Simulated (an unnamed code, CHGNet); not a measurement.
For BaFI (P4/nmm, No. 129), the machine-learned potential CHGNet 0.3.0 (trained on PBE and PBE+U data) gives:

```
Item                  Result
-------------------  -------
lattice parameter a  4.659 Å
lattice parameter c  8.486 Å
```

### Question
What does PBEsol (unnamed code, plane waves, PAW) give for the same quantities?

### Answer

- lattice constant a: 4.597 Å (drops by 1.3 %)
- lattice parameter c: 7.895 Å (falls by 7.0 %)

Changes are worked out from the printed values.

Unless a cell is named, each level is at its own relaxed cell (CHGNet 0.3.0 30.70, PBEsol 27.80 Å³/atom).

The unnamed code's density-functional and Hartree–Fock values are scalar-relativistic unless marked +SOC, with PAW data made under PBE.
